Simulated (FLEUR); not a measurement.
Input and output of a self-consistent single point for GaRe (Pm-3m, 2 atoms in the cell) (FLEUR).

Method: PBE, all-electron FLAPW (FLEUR), scalar-relativistic valence.

```xyz
2
Lattice="3.1938 0.0000 0.0000 0.0000 3.1938 0.0000 0.0000 0.0000 3.1938" Properties=species:S:1:pos:R:3 pbc="T T T"
Ga     0.0000     0.0000     0.0000
Re     1.5969     1.5969     1.5969
```

Reference input (self-consistent single point, DFT, PBE, all-electron FLAPW (FLEUR), scalar-relativistic valence): Kmax = 4.1 1/bohr; GmaxXC = 12.3 1/bohr; xcFunctional = pbe; jspins = 1; l_soc = F; mode = gauss; fermiSmearingEnergy = 0.00999582 Htr; mesh (inpgen div1-3) = 8 8 8; inpgen gamma flag = true; Gmax = 12.3 1/bohr; numbands = 0; maxIterBroyd = 15. This run's input differs from it in these lines:

```diff
@@ -14,3 +14,3 @@
 &comp jspins=1 /
-&kpt div1=8 div2=8 div3=8 gamma=t /
+&kpt div1=7 div2=7 div3=7 /
 &end /
```

Log, with long lists cut:

```
 Iteration:     1   Distance:      10.05626072 me/bohr^3
 Iteration:     2   Distance:       9.14156536 me/bohr^3
 Iteration:     3   Distance:       5.06553222 me/bohr^3
 Iteration:     4   Distance:       1.28860751 me/bohr^3
 Iteration:     5   Distance:       0.81302856 me/bohr^3
   [... 6 lines left out ...]
 Iteration:    12   Distance:       0.00043156 me/bohr^3
 Iteration:    13   Distance:       0.00022133 me/bohr^3
 Iteration:    14   Distance:       0.00002546 me/bohr^3
 Iteration:    15   Distance:       0.00000167 me/bohr^3
 Run finished successfully
 Stop message:
   Structural relaxation: Done

[file out, last iteration]
             iter=     16
[...]
          total density-effective poten   -3.2240533423E+04
          total charge density-energy d   -4.0890052411E+02
 Updated energy parameters for spin:           1
[...]
 fermi energy and band-weighting factors:

[...]
FERMIE:
          first approx. to ef    (T=0)  :   0.432709 htr   (energy of the highest occ. eigenvalue)
          number of occ. states  (T=0)  :        278
          first approx. to seigv (T=0)  :  -9.437663 htr
          sum of weights of occ. states :  14.087464
          sum of semicore charge        :   0.000000 e
          fermi energy=   0.42994 har   work function= -11.69916 ev
          number of valence electrons=  28.00000
     band-weighting factor for spin=    1
   [... lines left out ...]
          total moment                 =     0.00000
 Direct bandgap for spin            1 :    1.4247185055854872E-002  Htr
 ---->    free energy=                    -18662.1153832093 htr
   [... lines left out ...]
      extrapolation for T->0
 ---->    total electron energy=          -18662.1153832093 htr
 ***** TOTAL FORCES ON ATOMS *****
 TOTAL FORCE FOR ATOM TYPE=  1  X=  0.000   Y=  0.000   Z=  0.000
                       FX_TOT= 0.000000 FY_TOT= 0.000000 FZ_TOT= 0.000000
 TOTAL FORCE FOR ATOM TYPE=  2  X=  3.018   Y=  3.018   Z=  3.018
                       FX_TOT= 0.000000 FY_TOT= 0.000000 FZ_TOT= 0.000000
 Structural relaxation: Done
```

The run converged in 15 iterations. FLEUR gives forces in its relaxation mode, with a further iteration, so its stop message speaks of a relaxation. 

The starting cell was generated: these elements placed on a structure prototype, without a prior relaxation; it need not be a known phase or ordering of this composition. Spin-orbit coupling is off. Spin polarisation is off. Values depend on the basis (sphere radii, cutoffs, local orbitals), which need not be converged. The log's line on a gap gives a spacing of levels on this mesh, which the program prints for metals too. With Gaussian smearing the program sets the entropy term to zero, so the energies labelled "free energy" and "extrapolation for T->0" are both the internal energy. The forces vanish by symmetry, which doesn't show that the lattice constant is relaxed.

These are the values that this program gave, and no reference: the default basis lacks the next d shell.

Cost on one core of a shared machine: roughly 30 s.
